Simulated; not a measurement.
**corundum: the defect Al interstitial**

Level of theory: PBE, PAW (plane waves to 420 eV). Cell: 120 sites, 2×2×1; final energies on a 2×2×2 Γ-centred mesh. Site at the start: void with 3O nearest, no. 1. Finite-size correction: monopole term and site-potential alignment. Dielectric constants: PBE linear response of the host. Host gap at this level: 5.85 eV. A cell of this size leaves errors of a few tenths of an eV. Levels are measured in PBE's own, too narrow, gap. Spin–orbit coupling is left out. Each state is the lowest found from its start.

Formation energies E_f are given with the Fermi level at the valence-band maximum. Chemical conditions: Al-rich (Δμ(Al) = 0.00 eV; only phases computed here count, gases as isolated molecules at 0 K); O-rich (Δμ(Al) = -7.45 eV; only phases computed here count, gases as isolated molecules at 0 K). Reference phases: Al: fcc Al.

The name describes the start; the neighbours show where the added atom ended.

```
charge         moment (μB)  point group  largest move off a lattice site (Å)              neighbours of the added atom at the end (Å)  image correction with alignment (eV)  E_f, Al-rich (eV)  E_f, O-rich (eV)
------  ------------------  -----------  -----------------------------------  -------------------------------------------------------  ------------------------------------  -----------------  ----------------
+3      not spin-polarised          C3i                                 0.40           O 1.88, O 1.88, O 1.88, O 1.88, O 1.88, O 1.88                                  1.96              -5.65              1.80
+2*               quenched          C3i                                 0.40           O 1.88, O 1.88, O 1.88, O 1.88, O 1.88, O 1.88                                     –                  –                 –
+1*     not spin-polarised          C3i                                 0.41           O 1.91, O 1.91, O 1.91, O 1.91, O 1.91, O 1.91                                     –                  –                 –
0*                quenched           C3                                 0.52  O 1.98, O 1.98, O 1.99, O 2.13, O 2.13, O 2.14, Al 2.20                                     –                  –                 –
```

* At this level the carrier isn't localised at the defect: at charge +2 electrons occupy the conduction band; at charge +1 electrons occupy the conduction band; at charge 0 electrons occupy the conduction band. Such a state is shallow or no state of the defect, and this cell gives it no level.

Point groups are those of the whole cell at tolerances of 0.03 and 0.1 Å ("near" where only the looser one holds); none is given for unsettled states.

Starting moments that weren't kept: charge +2 began with 1 μB and ended with 0.0; charge 0 began with 1 μB and ended with 0.0.

No other site or start that was run ended lower by more than 0.1 eV.

Flagged in the runs: a host whose relaxation on this sampling wasn't shown to rest, a strain field that reaches the edge of the cell.
